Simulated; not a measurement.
Take MgTe in the wurtzite structure (space group P6_3mc, No. 186; a = 4.576 Å, c = 7.457 Å) as the base.

Method: r2SCAN, no spin-orbit coupling.

Base values:

```
Quantity                           Result
----------------------------  -----------
Gap between the host's bands      3.16 eV
Gap character                 direct at Γ
```

It is then changed as follows: 0.406 electrons added to each cell, a density of 3.0×10^21 cm⁻³, with a uniform compensating background at fixed cell and a 300 K Fermi–Dirac width.

Predict the new Fermi level from band edge.

The Fermi level relative to the doped band's edge (positive inside the band; to 0.05 eV) amounts to +0.70 eV.

Predict the new gap between the host's bands.

The gap between the host's bands shrinks by 0.07 eV, from 3.16 eV to 3.09 eV.

How does this affect the gap character?

The gap character stays direct at Γ.

Charged cell with a jellium background: band edges are those of the host's band count, energies are not comparable with the neutral cell, and many-body gap narrowing is missing. Spin-orbit coupling, missing from the scalar runs, can matter with Te. Whether these cells are dynamically stable was not tested.
